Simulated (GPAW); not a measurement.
## Input and output of a self-consistent single point for HgI (I4/mmm, 4 atoms in the cell) (GPAW)

Method: LDA (Perdew-Wang 92), GPAW PAW datasets LDA (gpaw-data 1.0.1) (plane waves; GPAW).

The input file:

```python
from ase import Atoms
from ase.units import GPa
from gpaw import GPAW, PW, FermiDirac

atoms = Atoms(['Hg', 'Hg', 'I', 'I'],
              cell=[[-2.535220, 2.535220, 5.885840],
                    [2.535220, -2.535220, 5.885840],
                    [2.535220, 2.535220, -5.885840]],
              positions=[[-0.000000, 0.000000, 10.458431],
                         [-0.000000, 0.000000, 1.313249],
                         [0.000000, -0.000000, 7.703623],
                         [-0.000000, 0.000000, 4.068057]],
              pbc=True)

calc = GPAW(mode=PW(550),
            xc='LDA',
            kpts=(5, 5, 5),
            occupations=FermiDirac(0.02),
            nbands=-6,
            convergence={'density': 1e-05, 'bands': -4},
            symmetry={'symmorphic': False, 'tolerance': 0.0005},
            maxiter=120,
            txt='-')

atoms.calc = calc

energy = atoms.get_potential_energy()
print('Energy (eV):', round(energy, 6))
forces = atoms.get_forces()
print('Forces (eV/Ang):')
print(forces.round(5))
stress = atoms.get_stress()
print('Stress (GPa, Voigt):', (stress / GPa).round(4))
```

The program printed (abridged):

```
Input parameters:
  convergence: {bands: -4,
                density: 1e-05}
  kpts: [5 5 5]
  maxiter: 120
  mode: {ecut: 550.0,
         name: pw}
  nbands: -6
  occupations: {fixmagmom: False,
                name: fermi-dirac,
                width: 0.02}
  symmetry: {symmorphic: False,
             tolerance: 0.0005}

species:
  Hg:
    name: Mercury
    Z: 80.0
    valence: 18
    core: 62
    charge: 0.0
    file: Hg.LDA.gz

    # Using partial waves for Hg as LCAO basis

  I:
    name: Iodine
    Z: 53.0
    valence: 7
    core: 46
    charge: 0.0
    file: I.LDA.gz

    # Using partial waves for I as LCAO basis

Reference energy: -1452496.892616  # eV

Spin-paired calculation

Convergence criteria:
 Maximum [total energy] change in last 3 cyles: 0.0005 eV / valence electron
 Maximum integral of absolute [dens]ity change: 1e-05 electrons / valence electron
 Maximum integral of absolute [eigenst]ate change: 4e-08 eV^2 / valence electron
 Maximum number of scf [iter]ations: 120

Symmetries present (total): 16
Symmetries with fractional translations: 0
125 k-points: 5 x 5 x 5 Monkhorst-Pack grid
18 k-points in the irreducible part of the Brillouin zone
       k-points in crystal coordinates                weights
   0:     0.00000000    0.00000000    0.00000000          1/125
   1:     0.20000000   -0.20000000    0.00000000          4/125
   2:     0.20000000   -0.20000000    0.20000000          4/125
   [... 7 lines left out ...]
          ...
  17:     0.40000000    0.40000000    0.40000000          8/125

Wave functions: Plane wave expansion
  Cutoff energy: 550.000 eV
  Number of coefficients (min, max): 4399, 4454
  Pulay-stress correction: 0.000000 eV/Ang^3 (de/decut=0.000000)

Occupation numbers: Fermi-Dirac:
  width: 0.0200  # eV

Eigensolver

Densities:
  Coarse grid: 40*40*40 grid
  Fine grid: 80*80*80 grid
  Total Charge: 0.000000

Density mixing:
  Method: separate
  Backend: pulay
  Linear mixing parameter: 0.05
  old densities: 5
  Damping of long wavelength oscillations: 50

Hamiltonian:
  XC and Coulomb potentials evaluated on a 80*80*80 grid
  External potential:
    NoExternalPotential

Number of atoms: 4
Number of atomic orbitals: 32
Number of bands in calculation: 31
Number of valence electrons: 50
Bands to converge: 27

Density initialized from atomic densities
  31 bands from LCAO basis set

Atomic positions and initial magnetic moments

Positions:
   0 Hg    -0.000000    0.000000   10.458431    ( 0.0000,  0.0000,  0.0000)
   1 Hg    -0.000000    0.000000    1.313249    ( 0.0000,  0.0000,  0.0000)
   2 I      0.000000   -0.000000    7.703623    ( 0.0000,  0.0000,  0.0000)
   3 I     -0.000000    0.000000    4.068057    ( 0.0000,  0.0000,  0.0000)

Unit cell:
           periodic     x           y           z      points  spacing
  1. axis:    yes   -2.535220    2.535220    5.885840    40     0.1164
  2. axis:    yes    2.535220   -2.535220    5.885840    40     0.1164
  3. axis:    yes    2.535220    2.535220   -5.885840    40     0.0896

  Lengths:   6.891864   6.891864   6.891864
  Angles:  136.832982 136.832982  62.695127

Effective grid spacing dv^(1/3) = 0.1332

     iter     time        total  log10-change:
                         energy   eigst   dens
iter:   1 --:--:--    -8.544722   -0.17
iter:   2 --:--:--    -8.466600   -1.07  -1.43
iter:   3 --:--:--    -8.210727   -1.21  -1.46
iter:   4 --:--:--    -8.252797   -1.99  -1.75
iter:   5 --:--:--    -8.203650   -2.04  -1.83
iter:   6 --:--:--    -8.207430   -2.94  -2.48
iter:   7 --:--:--    -8.206213c  -3.79  -2.47
iter:   8 --:--:--    -8.201106c  -3.48  -2.45
iter:   9 --:--:--    -8.201326c  -3.97  -2.83
iter:  10 --:--:--    -8.201384c  -4.79  -3.09
iter:  11 --:--:--    -8.201798c  -4.63  -3.07
iter:  12 --:--:--    -8.201864c  -5.28  -3.37
   [... 5 lines left out ...]
iter:  18 --:--:--    -8.201934c  -6.79  -3.46
iter:  19 --:--:--    -8.201912c  -6.33  -3.49
iter:  20 --:--:--    -8.201928c  -6.41  -3.65
iter:  21 --:--:--    -8.201929c  -6.61  -3.89
iter:  22 --:--:--    -8.201929c  -6.43  -3.97
iter:  23 --:--:--    -8.201929c  -7.41c -4.13
iter:  24 --:--:--    -8.201926c  -7.34  -4.21
iter:  25 --:--:--    -8.201926c  -8.05c -4.33
iter:  26 --:--:--    -8.201926c  -7.70c -4.39
iter:  27 --:--:--    -8.201925c  -7.62c -4.53
iter:  28 --:--:--    -8.201925c  -9.31c -4.67
iter:  29 --:--:--    -8.201925c  -7.94c -4.72
iter:  30 --:--:--    -8.201925c  -9.34c -4.90
iter:  31 --:--:--    -8.201925c  -8.76c -4.96
iter:  32 --:--:--    -8.201925c  -9.61c -5.41c

Converged after 32 iterations.

Dipole moment: (-0.000000, 0.000000, -0.000000) |e|*Ang

Energy contributions relative to reference atoms: (reference = -1452496.892616)

Kinetic:        +40.321101
Potential:      -32.816777
External:        +0.000000
XC:             -11.242775
Entropy (-ST):   +0.000000
Local:           -4.463474
SIC:             +0.000000
--------------------------
Free energy:     -8.201925
Extrapolated:    -8.201925

Showing only first 2 kpts
 Kpt  Band  Eigenvalues  Occupancy
  0    23      1.28872    2.00000
  0    24      1.28872    2.00000
  0    25      5.09921    0.00000
  0    26      6.73374    0.00000

  1    23      1.60825    2.00000
  1    24      1.61548    2.00000
  1    25      5.15198    0.00000
  1    26      5.64443    0.00000

Fermi level: 2.95822

Gap: 1.844 eV
Transition (v -> c):
  (s=0, k=2, n=24, [0.20, -0.20, 0.20]) -> (s=0, k=12, n=25, [0.40, 0.20, -0.20])
Direct/indirect transitions are different
Direct gap: 2.044 eV
Transition at: (s=0, k=12, n=24, [0.40, 0.20, -0.20])
Energy (eV): -8.201925

Forces in eV/Ang:
  0 Hg    0.00000   -0.00000   -0.02046
  1 Hg    0.00000    0.00000    0.02046
  2 I     0.00000    0.00000    0.10513
  3 I     0.00000    0.00000   -0.10513

Stress tensor:
     0.013187    -0.000000    -0.000000
    -0.000000     0.013187    -0.000000
    -0.000000    -0.000000     0.020806
Stress (GPa, Voigt): [ 2.1127  2.1127  3.3334 -0.     -0.     -0.    ]
```

The run converged in 32 iterations. GPAW prints stress with tension positive.

The starting cell comes from a database of computed structures (which also holds hypothetical and non-ambient phases and stackings), without a prior relaxation at this level. Spin-orbit coupling is off. Another mesh or the band path of this cell gives a smaller gap, so this value is not converged in the mesh.

Cost on one core of a shared machine: roughly 2 min.
